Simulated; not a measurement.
Take AlSb in the zinc blende structure (space group F-43m, No. 216; a = 6.157 Å) as the base. Axes: x, y, z lie along the cube axes.

It is then changed as follows: compressive biaxial strain of 2.50 % in the plane normal to [001], as in epitaxy on a mismatched substrate; the out-of-plane cell vector and the atoms relax.

The values are results of PBEsol (PAW, no spin-orbit coupling), not measurements.

Task: Give the band edges at the high-symmetry points of the new zone, measured from its valence-band maximum.

Result: 
```json
[
 {"point": "Γ", "valence edge (eV)": "0.00", "conduction edge (eV)": "1.57"},
 {"point": "X", "valence edge (eV)": "-2.42", "conduction edge (eV)": "0.93"},
 {"point": "P", "valence edge (eV)": "-2.90", "conduction edge (eV)": "3.50"},
 {"point": "N", "valence edge (eV)": "-0.81", "conduction edge (eV)": "1.21"},
 {"point": "M", "valence edge (eV)": "-2.12", "conduction edge (eV)": "1.19"},
 {"point": "S", "valence edge (eV)": "-1.69", "conduction edge (eV)": "1.82"},
 {"point": "S₀", "valence edge (eV)": "-1.69", "conduction edge (eV)": "1.82"},
 {"point": "R", "valence edge (eV)": "-2.92", "conduction edge (eV)": "3.57"},
 {"point": "G", "valence edge (eV)": "-2.92", "conduction edge (eV)": "3.57"}
]
```

The gap is 0.92 eV, indirect, Γ → Γ–X (92 % along).

Spin-orbit coupling, missing from the scalar runs, can matter with Sb. Whether these cells are dynamically stable was not tested. Labels are those of the standard path for the cell's own space group.
